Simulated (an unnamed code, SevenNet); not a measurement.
Enthalpy of formation of fluorite PtAl2 at several levels of theory

No measured value is used here.

```tsv
level (code)	value (eV/atom)
SevenNet-0	-0.950
LDA (unnamed code)	-0.908
PBE (unnamed code)	…
PBE-D3(BJ) (unnamed code)	…
r²SCAN (unnamed code)	-0.965
HSE06 (unnamed code)	-1.001
```

Question: Some entries are withheld; supply them.

Answer: 
- PBE (unnamed code), value (eV/atom): -0.883
- PBE-D3(BJ) (unnamed code), value (eV/atom): -0.826

Density-functional levels without +SOC have no spin–orbit coupling, which shifts binding energies of heavy elements. HSE06: exact exchange on metals is sensitive to the k mesh and can open a false gap. Each level is taken at its own relaxed cell, except HSE06, for which PtAl2 has the r²SCAN cell. The unnamed code's density-functional and Hartree–Fock values are scalar-relativistic unless marked +SOC, with PAW data made under PBE.

Machine-learned potentials (SevenNet-0) are trained on DFT data: a solid inside that data is no test of them.
